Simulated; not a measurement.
# SnSe2 with two functionals, uniaxial stress, 0.5 GPa tension along z

Take SnSe2 in the CdI2 type structure (space group P-3m1, No. 164; a = 3.8403 Å, c = 6.0057 Å; layered, stacked along the Cartesian z axis) as the base. Axes: x lies along a and z along c of the hexagonal cell.

(Cell as relaxed with PBE-D3(BJ).)

Levels (PAW): PBE-D3(BJ) (420 eV, no spin-orbit coupling); r2SCAN+rVV10 (500 eV, scalar-relativistic without spin-orbit coupling).

Each level relaxes its own structure. Band edges are the extrema found on a Γ-centred 10×10×6 k-mesh and along the band path. Edges off the path are located only to the nearest mesh point, so gap shifts of a few hundredths of an eV are uncertain by about their own size.

```tsv
base	PBE-D3(BJ)	r2SCAN+rVV10
volume per atom	25.57 Å³	26.33 Å³
lattice parameter a	3.840 Å	3.826 Å
band gap	0.36 eV	0.94 eV
```

Modification: uniaxial stress, 0.5 GPa tension along z; all other stress components relax to zero.

```tsv
quantity	PBE-D3(BJ)	r2SCAN+rVV10
shift of the gap caused by the change	+0.15 eV	___
gap character	indirect, K–Γ (79 % along) → k = (0, 0.400, 1/3) in the run's primitive reciprocal basis	___
strain response (xx, yy, zz)	(−0.25, −0.25, +2.10) %	___
energy relative to the base (free energy F)	+0.8 meV/atom	___
band gap	0.51 eV	___
```

Task: Given the PBE-D3(BJ) results, estimate those of r2SCAN+rVV10.

Result: 
- shift of the gap caused by the change, r2SCAN+rVV10: +0.03 eV
- gap character, r2SCAN+rVV10: indirect, k = (0, 0.100, -0.167) in the run's primitive reciprocal basis → k = (0, -1/2, 1/3) in the run's primitive reciprocal basis
- strain response (xx, yy, zz), r2SCAN+rVV10: (−0.18, −0.18, +2.27) %
- energy relative to the base (free energy F), r2SCAN+rVV10: +0.9 meV/atom
- band gap, r2SCAN+rVV10: 0.97 eV

PBE-D3(BJ)'s shift of the gap caused by the change lies 0.12 eV above r2SCAN+rVV10's; they disagree on the gap character; PBE-D3(BJ)'s band gap lies 0.46 eV below r2SCAN+rVV10's. Neither level is exact; r2SCAN+rVV10 is the comparison here, not a measurement.

Stability under load was not tested beyond the relaxation.
